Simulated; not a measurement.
PBE against r2SCAN: Mg2OsH6

The parent structure is Mg$_{2}$OsH$_{6}$ (space group Fm-3m, No. 225; a = 6.680 Å; a cell from a computed database, its experimental status unchecked).

(Cell as relaxed with PBE.)

Levels (PAW, earlier PAW set): PBE (420 eV, no spin-orbit coupling); r2SCAN (500 eV, no SOC).

Each level relaxes its own structure.

```csv
quantity,PBE,r2SCAN
volume per atom,8.28 Å³,8.15 Å³
lattice parameter a,668.0 pm,664.6 pm
band gap,3.32 eV,3.82 eV
gap character,"indirect, W → Γ–X (88 % along)","indirect, W → Γ–X (88 % along)"
```

PBE's volume per atom lies 0.13 Å³ above r2SCAN's (1.5 %); PBE's lattice parameter a lies 3.4 pm above r2SCAN's (0.5 %); PBE's band gap lies 0.507 eV below r2SCAN's; the two agree on the gap character. Neither level is exact; r2SCAN is the comparison here, not a measurement.

With Os present, leaving out spin-orbit coupling can change the band edges. Stability against distortions was not tested.
